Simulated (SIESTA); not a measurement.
A self-consistent single point of Hf₂Hg (I4mm, 3 atoms in the cell) with SIESTA.

Computed with GGA PBEsol, numerical atomic orbitals DZP, PseudoDojo PBEsol standard norm-conserving potentials (rewritten from UPF to PSML) (SIESTA).

The change in words: lattice scaled by 0.98; kgrid.MonkhorstPack: 6 6 6 → 10 10 10. Reference geometry:
```
CELL_PARAMETERS angstrom
     -1.66004     1.66004     5.78415
      1.66004    -1.66004     5.78415
      1.66004     1.66004    -5.78415
ATOMIC_POSITIONS crystal
  Hf 0.67005 0.67005 0.00000
  Hf 0.33427 0.33427 0.00000
  Hg 0.00000 0.00000 0.00000
```

Reference input (self-consistent single point, DFT, GGA PBEsol, numerical atomic orbitals DZP, PseudoDojo PBEsol standard norm-conserving potentials (rewritten from UPF to PSML)): XC.functional = GGA; XC.authors = PBEsol; potentials = PseudoDojo PBEsol standard; PAO.BasisSize = DZP; PAO.EnergyShift = 0.005 Ry; MeshCutoff = 300 Ry; kgrid.MonkhorstPack = 6 6 6; OccupationFunction = FD; ElectronicTemperature = 1160.45 K; MaxSCFIterations = 150; SCF.Mixer.Method = Pulay; SCF.Mixer.Weight = 0.2. This run's input differs from it in these lines:

```diff
@@ -12,5 +12,5 @@
 %block LatticeVectors
-    -1.660045000    1.660045000    5.784150000
-     1.660045000   -1.660045000    5.784150000
-     1.660045000    1.660045000   -5.784150000
+    -1.626844000    1.626844000    5.668467000
+     1.626844000   -1.626844000    5.668467000
+     1.626844000    1.626844000   -5.668467000
 %endblock LatticeVectors
@@ -18,4 +18,4 @@
 %block AtomicCoordinatesAndAtomicSpecies
-     0.000000000   -0.000000000    7.751362552  1
-     0.000000000   -0.000000000    3.866935641  1
+    -0.000000000    0.000000000    7.596335301  1
+    -0.000000000    0.000000000    3.789596928  1
      0.000000000    0.000000000    0.000000000  2
@@ -29,5 +29,5 @@
 %block kgrid.MonkhorstPack
-    6   0   0  0.0
-    0   6   0  0.0
-    0   0   6  0.0
+   10   0   0  0.0
+    0  10   0  0.0
+    0   0  10  0.0
 %endblock kgrid.MonkhorstPack
```

Output, abridged:

```
        iscf     Eharris(eV)        E_KS(eV)     FreeEng(eV)     dDmax    Ef(eV) dHmax(eV)
   scf:    1    -7248.228376    -7481.977442    -7482.118162  2.123110 -1.586561 67.938503
   scf:    2    -7568.135135    -7591.617053    -7591.666242  1.788984 -1.763340  8.775364
   scf:    3    -7602.019400    -7598.089673    -7598.149957  0.731339 -2.155711  4.034149
   scf:    4    -7599.012078    -7598.941012    -7599.008560  0.343119 -2.477743  2.178897
   scf:    5    -7599.100863    -7599.040213    -7599.110102  0.079278 -2.614298  0.330202
   [... 4 lines left out ...]
   scf:   10    -7599.052401    -7599.052422    -7599.121889  0.000489 -2.632264  0.001785
   scf:   11    -7599.052422    -7599.052422    -7599.121889  0.000049 -2.632405  0.001273
   scf:   12    -7599.052424    -7599.052423    -7599.121890  0.000129 -2.632662  0.000145
   scf:   13    -7599.052423    -7599.052423    -7599.121890  0.000008 -2.632667  0.000112
SCF Convergence by DM+H criterion
max |DM_out - DM_in|         :     0.0000075609
max |H_out - H_in|      (eV) :     0.0001118421
SCF cycle converged after 13 iterations

Using DM_out to compute the final energy and forces

siesta: E_KS(eV) =            -7599.0524

siesta: E_KS - E_eggbox =     -7599.0524

siesta: Atomic forces (eV/Ang):
     1    0.001979    0.001979   -0.875636
     2   -0.001930   -0.001930    0.712412
     3   -0.000019   -0.000019    0.158638
   Tot    0.000030    0.000030   -0.004586
   Max    0.875636
   Res    0.379978    sqrt( Sum f_i^2 / 3N )
   Max    0.875636    constrained

Stress tensor Voigt[x,y,z,yz,xz,xy] (kbar):      -34.23      -34.23      -50.75        1.50        1.50       -0.14
(Free)E + p*V (eV/cell)    -7597.6336
Target enthalpy (eV/cell)    -7599.1219

   [... lines left out ...]
siesta: FreeEng =     -7599.121890
   [... lines left out ...]
siesta:    -0.021364   -0.000090    0.000936
siesta:    -0.000090   -0.021364    0.000936
siesta:     0.000936    0.000936   -0.031675

siesta: Cell volume =         60.009144 Ang**3

siesta: Pressure (static):
siesta:                Solid            Molecule  Units
siesta:           0.00027012          0.00050815  Ry/Bohr**3
siesta:           0.02480127          0.04665608  eV/Ang**3
siesta:          39.73601544         74.75127384  kBar
```

The run converged in 13 iterations. Against the reference run the free energy goes down by 11.2 meV/atom, the pressure goes from -4.15 to 3.97 GPa and the largest force goes from 0.686 to 0.876 eV/Å. Lattice and k-mesh changed together, so the energy difference isn't that of compression alone: the two pressures are nearly equal and opposite, which would leave the energy almost unchanged, so most of the drop is numerical, from the changed meshes.

The starting cell comes from a database of computed structures (which also holds hypothetical and non-ambient phases and stackings), without a prior relaxation at this level. Its lattice was rescaled by up to half a per cent. One atom was moved a little off its site on purpose. For this run, on top of that: lattice scaled by 0.98. Values carry the incompleteness of an atom-centred basis. With a pressure of about 4 GPa the cell is away from its equilibrium volume at this level.

Cost on one core of a shared machine: roughly 2 min.
